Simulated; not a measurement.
**Si: point defects**

Base system: a 16-atom supercell of Si in the diamond structure (space group Fd-3m, No. 227) at its relaxed geometry.

```yaml
crystal:
  lattice:
    - [0.00000, 5.46988, 5.46988]
    - [5.46988, 0.00000, 5.46988]
    - [5.46988, 5.46988, 0.00000]
  atoms:
    - { symbol: Si, position: [0.25000, 0.25000, 0.25000] }
    - { symbol: Si, position: [0.25000, 0.25000, 0.75000] }
    - { symbol: Si, position: [0.25000, 0.75000, 0.25000] }
    - { symbol: Si, position: [0.25000, 0.75000, 0.75000] }
    - { symbol: Si, position: [0.75000, 0.25000, 0.25000] }
    - { symbol: Si, position: [0.75000, 0.25000, 0.75000] }
    - { symbol: Si, position: [0.75000, 0.75000, 0.25000] }
    - { symbol: Si, position: [0.75000, 0.75000, 0.75000] }
    - { symbol: Si, position: [0.37500, 0.37500, 0.37500] }
    - { symbol: Si, position: [0.37500, 0.37500, 0.87500] }
    - { symbol: Si, position: [0.37500, 0.87500, 0.37500] }
    - { symbol: Si, position: [0.37500, 0.87500, 0.87500] }
    - { symbol: Si, position: [0.87500, 0.37500, 0.37500] }
    - { symbol: Si, position: [0.87500, 0.37500, 0.87500] }
    - { symbol: Si, position: [0.87500, 0.87500, 0.37500] }
    - { symbol: Si, position: [0.87500, 0.87500, 0.87500] }
```

One neutral defect a cell, atoms relaxed at fixed cell.

Level of theory: PBE (PAW; 420 eV plane waves; spin-orbit coupling left out), earlier PAW set.

| case | pressure | largest displacement of a host atom from its site in the perfect cell |
|---|---|---|
| perfect supercell | 0.0 GPa | – |
| Li interstitial (started 2.23 Å from the nearest host atom) | 1.1 GPa | 0.06 Å |
| H interstitial (started 2.23 Å from the nearest host atom) | ? | ? |
| Si interstitial (started 2.37 Å from the nearest host atom), symmetric start | 3.1 GPa | 0.05 Å |
| Ge on a Si site | 0.7 GPa | 0.03 Å |
| Ti on a Si site | 2.4 GPa | 0.10 Å |

Question: Some entries are withheld; estimate them.

Answer: 
- H interstitial (started 2.23 Å from the nearest host atom), pressure: 0.3 GPa
- H interstitial (started 2.23 Å from the nearest host atom), largest displacement of a host atom from its site in the perfect cell: 0.04 Å

Each interstitial was relaxed from one starting site only, so another site may lie lower in energy. The cell is small, so the values are those of an ordered compound at a high defect concentration; dilute-limit values will differ. The mesh was chosen for an insulator and is coarse for gapless cells, such as those with an odd number of electrons and no full moment (Li and H interstitials). Defects with a symmetric start kept the site's symmetry and may sit on a saddle; the others started slightly shaken. Starting moments died away, wholly or in part, for Li interstitial (started 2.23 Å from the nearest host atom), H interstitial (started 2.23 Å from the nearest host atom), Si interstitial (started 2.37 Å from the nearest host atom) and Ge on a Si site and more; another magnetic solution may exist.
